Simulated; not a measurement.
This concerns the formation energy of V_Pt in Pt (fcc, Fm-3m). Reaction: 31 Pt (fcc) → cell A.

A: a supercell of 32 sites of Pt (fcc, Fm-3m) with one empty Pt site amid 12 Pt; spin state with PBE: run without spin.

Method: PAW, neutral cells at 0 K with nuclei at rest, on structures from PBE. The program runs with its PAW set soft_1. Other levels take these structures. The lattice is the one relaxed with PBE and is held fixed for every level. LDA and PBEsol prefer a shorter lattice, so their solids are stretched here, which can raise their vacancy energies by as much as their differences from the measured value. Larger cells are relaxed from a start prepared with the learned potential CHGNet, on a coarser mesh till forces fall under 0.03 eV/Å, which some starts already meet. A dispersion term (D3(BJ), or D4 for r2SCAN) was computed beside these levels and is taken off wherever the name lacks it. The runs are scalar-relativistic, without spin-orbit coupling. Mesh and cell size may move defect energies by 0.1 eV or more. Cell A has symmetry Pm-3m and got no random move, so less symmetric positions, which may lie lower, weren't tried.

Measured vacancy formation enthalpy: 1.35 eV (sources disagree; as tabulated in arXiv:mtrl-th/9602003). It comes from high temperatures and an isolated vacancy, so it sets the scale and ranks no level.

**Question.** What do the levels (PBE, LDA, PBEsol, RPBE, r2SCAN) give at the fixed PBE lattice, beside the measured value?

**Answer.** 
| Method | computed (eV) | computed less measured |
|---|---|---|
| PBE | 0.82 | -0.53 |
| LDA | 1.68 | 0.33 |
| PBEsol | 1.46 | 0.11 |
| RPBE | 0.55 | -0.80 |
| r2SCAN | 0.98 | -0.37 |

At this lattice the levels span 1.13 eV, from RPBE (0.55) to LDA (1.68). Part of that is strain, so the positive differences of LDA and PBEsol don't show that these functionals overestimate the vacancy energy at their own lattices.
